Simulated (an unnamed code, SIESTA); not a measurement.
An unnamed-code input for a self-consistent single point of Nb (Im-3m, 1 atom in the cell) (DFT, PBE with spin-orbit coupling, plane waves, PAW files):

Unnamed-code input:
```yaml
crystal:
  lattice:
    - [-1.656493, 1.656493, 1.656493]
    - [1.656493, -1.656493, 1.656493]
    - [1.656493, 1.656493, -1.656493]
  atoms:
    - { symbol: Nb, position: [0.000000, 0.000000, 0.000000] }
basis:
  ecutwfc: 420.0
kpoints:
  mp_grid: { grid: [9, 9, 9] }
hamiltonian:
  xc: pbe
  pseudopotentials: { paw: { folder: ./paw }, kind: paw_fr }
magnetization:
  noncollinear: true
  spin_orbit: true
scf:
  occupations: { method: fermi_dirac, width: 0.05 }
output:
  forces: true
  eigenvalues: true
  stress: true
```

**Question.** Write the same calculation as an input for SIESTA.

**Answer.** One input that does it (others would too):

```
# files in the folder: Nb.psml (PseudoDojo PBE fully relativistic)
SystemName  Nb
SystemLabel siesta

NumberOfAtoms                1
NumberOfSpecies              1
%block ChemicalSpeciesLabel
  1 41 Nb
%endblock ChemicalSpeciesLabel
LatticeConstant              1.0 Bohr
%block LatticeVectors
    -3.130318097    3.130318097    3.130318097
     3.130318097   -3.130318097    3.130318097
     3.130318097    3.130318097   -3.130318097
%endblock LatticeVectors
AtomicCoordinatesFormat      Fractional
%block AtomicCoordinatesAndAtomicSpecies
     0.000000000    0.000000000    0.000000000  1
%endblock AtomicCoordinatesAndAtomicSpecies

XC.functional                GGA
XC.authors                   PBE
PAO.BasisSize                DZP
PAO.EnergyShift              0.01 Ry
MeshCutoff                   400 Ry
%block kgrid.MonkhorstPack
    9   0   0  0.0
    0   9   0  0.0
    0   0   9  0.0
%endblock kgrid.MonkhorstPack
OccupationFunction           FD
ElectronicTemperature        0.05 eV
Spin                         spin-orbit
%block DM.InitSpin
  1 0.00 0.00 0.00
%endblock DM.InitSpin

MaxSCFIterations             150
SCF.Mixer.Method             Broyden
SCF.Mixer.Weight             0.2
SCF.Mixer.History            6
SCF.DM.Tolerance             1.0E-05
Diag.ParallelOverK           true
WriteForces                  true
```

Basis settings and potentials, where a program has them, do not carry over. This input uses DFT, GGA PBE with spin-orbit coupling, numerical atomic orbitals DZP, PseudoDojo PBE fully relativistic norm-conserving potentials (rewritten from UPF to PSML). Both were run: size of the net moment 0.00 μB/atom in the unnamed code and 0.00 in SIESTA.

On SIESTA: the starting cell comes from a database of computed structures (which also holds hypothetical and non-ambient phases and stackings), without a prior relaxation at this level. Its lattice was rescaled by a random factor within 2.5 % of one. Values carry the incompleteness of an atom-centred basis.

On the unnamed code: the starting cell comes from a database of computed structures (which also holds hypothetical and non-ambient phases and stackings), without a prior relaxation at this level. Its lattice was rescaled by a random factor within 2.5 % of one.
